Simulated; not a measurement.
# TiAl: response to strain

Base system: TiAl (space group P4/mmm, No. 123; a = 2.766 Å, c = 4.002 Å; relaxed with 0.1 eV smearing). Axes: x, y, z lie along a, b, c of the conventional cell.

Strains are applied to the cell and any free atomic positions relax.

Level of theory: LDA (plane waves to 420 eV, PAW, spin-orbit coupling left out).

Candidates:
(a) tensor shear ε_xz = +0.86 %
(b) tensor shear ε_xz = +0.57 %
(c) tensor shear ε_xz = +1.14 %
(d) tensor shear ε_xz = +1.43 %

Notes on the quantities. energy relative to the base: free energy F.

**Question.** Order them by energy relative to the base, lowest first.

**Answer.** (b) tensor shear ε_xz = +0.57 % (+0.8 meV/atom), (a) tensor shear ε_xz = +0.86 % (+1.8 meV/atom), (c) tensor shear ε_xz = +1.14 % (+3.1 meV/atom), (d) tensor shear ε_xz = +1.43 % (+4.9 meV/atom)

No phonon test of stability was made. All final runs are without spin polarisation.

The program is a quantum-chemistry and plane-wave code.
